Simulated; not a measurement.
Start of a relaxation of fcc Cu (1 1 1) on alpha quartz (0 0 1) (film strained to the substrate, faces as cut), prepared with a machine-learned potential:

```yaml
crystal:
  lattice:
    - [5.02113, 0.00000, 0.01588]
    - [-2.51056, 4.34842, -0.00833]
    - [-0.95677, -1.81453, 27.46687]
  atoms:
    - { symbol: Si, position: [0.10110, 0.48327, 0.03288] }
    - { symbol: Si, position: [0.59781, 0.58190, 0.17114] }
    - { symbol: Si, position: [0.57077, 0.05685, 0.10283] }
    - { symbol: O, position: [0.65148, 0.88938, 0.14572] }
    - { symbol: O, position: [0.86660, 0.22660, 0.07002] }
    - { symbol: O, position: [0.48895, 0.30222, 0.12935] }
    - { symbol: O, position: [0.26913, 0.80622, 0.06911] }
    - { symbol: Si, position: [0.10351, 0.56954, 0.23851] }
    - { symbol: Si, position: [0.67350, 0.66902, 0.37311] }
    - { symbol: Si, position: [0.60915, 0.12094, 0.30595] }
    - { symbol: O, position: [0.33735, 0.48675, 0.21084] }
    - { symbol: O, position: [0.72901, 0.97678, 0.34740] }
    - { symbol: O, position: [0.86194, 0.26515, 0.26504] }
    - { symbol: O, position: [0.92326, 0.65949, 0.19808] }
    - { symbol: O, position: [0.55403, 0.38471, 0.33207] }
    - { symbol: O, position: [0.28546, 0.85615, 0.27907] }
    - { symbol: Si, position: [0.18331, 0.66153, 0.44068] }
    - { symbol: Si, position: [0.71770, 0.73182, 0.58105] }
    - { symbol: Si, position: [0.69628, 0.19691, 0.50911] }
    - { symbol: O, position: [0.41979, 0.57978, 0.41394] }
    - { symbol: O, position: [0.81650, 0.02209, 0.54459] }
    - { symbol: O, position: [0.94820, 0.36098, 0.46845] }
    - { symbol: O, position: [0.99850, 0.74489, 0.40023] }
    - { symbol: O, position: [0.64994, 0.44852, 0.54055] }
    - { symbol: O, position: [0.36849, 0.95347, 0.48020] }
    - { symbol: Cu, position: [0.42347, 0.61070, 0.64865] }
    - { symbol: Cu, position: [0.93803, 0.61701, 0.64935] }
    - { symbol: Cu, position: [0.43713, 0.11858, 0.65202] }
    - { symbol: Cu, position: [0.93472, 0.11612, 0.65175] }
    - { symbol: Cu, position: [0.79926, 0.31282, 0.72785] }
    - { symbol: Cu, position: [0.29749, 0.31268, 0.72721] }
    - { symbol: Cu, position: [0.79551, 0.80935, 0.72756] }
    - { symbol: Cu, position: [0.29710, 0.81014, 0.72664] }
    - { symbol: Cu, position: [0.15620, 0.00782, 0.80431] }
    - { symbol: Cu, position: [0.65641, 0.00718, 0.80548] }
    - { symbol: Cu, position: [0.15763, 0.50800, 0.80508] }
    - { symbol: Cu, position: [0.65531, 0.50706, 0.80489] }
    - { symbol: Cu, position: [0.51194, 0.70260, 0.88369] }
    - { symbol: Cu, position: [0.01042, 0.70571, 0.88099] }
    - { symbol: Cu, position: [0.50832, 0.20503, 0.88253] }
    - { symbol: Cu, position: [0.01456, 0.20773, 0.88315] }
    - { symbol: Cu, position: [0.85466, 0.40904, 0.95751] }
    - { symbol: Cu, position: [0.36843, 0.41066, 0.96722] }
    - { symbol: Cu, position: [0.86667, 0.91217, 0.95906] }
    - { symbol: Cu, position: [0.36176, 0.90473, 0.95746] }
```

All values below come from PBE (plane waves to 420 eV, PAW). No spin–orbit coupling; the runs are not spin-polarised. Its k-point mesh 6×6×1, Fermi–Dirac width 0.05 eV.

Held fixed: cell quantities a, b, gamma; free forces relaxed under 0.04 eV/Å.

Task: What does it relax into, and how much energy is released?

Result: The energy falls by 0.278 eV, and the end has space group P1.

```yaml
crystal:
  lattice:
    - [5.02038, -0.00040, 0.08809]
    - [-2.51069, 4.34836, 0.00396]
    - [-0.56098, -1.50867, 27.30223]
  atoms:
    - { symbol: Si, position: [0.11449, 0.49585, 0.03241] }
    - { symbol: Si, position: [0.64253, 0.56259, 0.17112] }
    - { symbol: Si, position: [0.61050, 0.03813, 0.10361] }
    - { symbol: O, position: [0.69984, 0.87295, 0.14551] }
    - { symbol: O, position: [0.90401, 0.21154, 0.06827] }
    - { symbol: O, position: [0.52971, 0.28529, 0.12945] }
    - { symbol: O, position: [0.30739, 0.78815, 0.07185] }
    - { symbol: Si, position: [0.12968, 0.53419, 0.23830] }
    - { symbol: Si, position: [0.67185, 0.61790, 0.37277] }
    - { symbol: Si, position: [0.61651, 0.07656, 0.30555] }
    - { symbol: O, position: [0.38089, 0.46418, 0.21248] }
    - { symbol: O, position: [0.73142, 0.92939, 0.34707] }
    - { symbol: O, position: [0.87810, 0.22390, 0.26420] }
    - { symbol: O, position: [0.96443, 0.63170, 0.19693] }
    - { symbol: O, position: [0.55799, 0.33946, 0.33124] }
    - { symbol: O, position: [0.29516, 0.81331, 0.27972] }
    - { symbol: Si, position: [0.15804, 0.58830, 0.44006] }
    - { symbol: Si, position: [0.69225, 0.65514, 0.57867] }
    - { symbol: Si, position: [0.65141, 0.11645, 0.50752] }
    - { symbol: O, position: [0.40913, 0.51955, 0.41393] }
    - { symbol: O, position: [0.77117, 0.94791, 0.54427] }
    - { symbol: O, position: [0.90745, 0.27764, 0.46585] }
    - { symbol: O, position: [0.99242, 0.68663, 0.39891] }
    - { symbol: O, position: [0.59834, 0.37060, 0.53788] }
    - { symbol: O, position: [0.32415, 0.86598, 0.48168] }
    - { symbol: Cu, position: [0.45000, 0.68436, 0.64963] }
    - { symbol: Cu, position: [0.96128, 0.69049, 0.64920] }
    - { symbol: Cu, position: [0.45607, 0.19087, 0.65044] }
    - { symbol: Cu, position: [0.95562, 0.18807, 0.65183] }
    - { symbol: Cu, position: [0.80058, 0.37741, 0.72805] }
    - { symbol: Cu, position: [0.30201, 0.37710, 0.72862] }
    - { symbol: Cu, position: [0.80051, 0.87550, 0.72918] }
    - { symbol: Cu, position: [0.30178, 0.87762, 0.72687] }
    - { symbol: Cu, position: [0.14801, 0.06597, 0.80569] }
    - { symbol: Cu, position: [0.64529, 0.06595, 0.80571] }
    - { symbol: Cu, position: [0.14723, 0.56697, 0.80500] }
    - { symbol: Cu, position: [0.64590, 0.56440, 0.80633] }
    - { symbol: Cu, position: [0.49079, 0.75412, 0.88324] }
    - { symbol: Cu, position: [0.99238, 0.75455, 0.88253] }
    - { symbol: Cu, position: [0.49145, 0.25402, 0.88453] }
    - { symbol: Cu, position: [0.99277, 0.25627, 0.88230] }
    - { symbol: Cu, position: [0.83487, 0.44747, 0.96130] }
    - { symbol: Cu, position: [0.34011, 0.44161, 0.96247] }
    - { symbol: Cu, position: [0.83698, 0.94360, 0.95943] }
    - { symbol: Cu, position: [0.33429, 0.94052, 0.96067] }
```
